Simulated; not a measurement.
zinc blende AlAs, (001) cell, strained to Ge (held in plane at the lattice of Ge): strain +0.66 and +0.66 % in plane, -0.64 % along the normal after relaxing.

```xyz
4
Lattice="4.0777 0.0000 0.0000 0.0000 4.0777 0.0000 0.0000 0.0000 5.6918" Properties=species:S:1:pos:R:3 pbc="T T T"
Al     0.0000     0.0000     0.0000
As     2.0388     0.0000     1.4230
Al     2.0388     2.0388     2.8459
As     0.0000     2.0388     4.2689
```

Levels used, each named beside its values: PBE (plane waves to 420 eV, PAW); PBE with spin-orbit coupling (plane waves to 420 eV, PAW); HSE06 (plane waves to 420 eV, PAW); HSE06 with spin-orbit coupling (plane waves to 420 eV, PAW). Geometries and values that name no level are of the first. Values not marked SOC have no spin–orbit coupling; PBE gaps are too small against experiment. Its k-point mesh 8×8×6, Fermi–Dirac width 0.01 eV. HSE06 ran on meshes of its own (5×5×4, 4×4×3); its edges and gaps are taken over the mesh and over extra points off it, mostly where PBE has its edges.

All levels ran on one geometry.

```csv
level,mesh,gap (eV),valence edge over the mean potential (eV),conduction edge (eV)
PBE,8×8×6,1.43,1.05,2.49
HSE06,5×5×4,[?],[?],[?]
PBE+SOC,8×8×6,1.36,1.13,2.49
HSE06+SOC,4×4×3,[?],[?],[?]
```

Some entries are withheld; supply them.


- HSE06, gap (eV): 2.06
- HSE06, valence edge over the mean potential (eV): 0.62
- HSE06, conduction edge (eV): 2.68
- HSE06+SOC, gap (eV): 1.98
- HSE06+SOC, valence edge over the mean potential (eV): 0.71
- HSE06+SOC, conduction edge (eV): 2.68
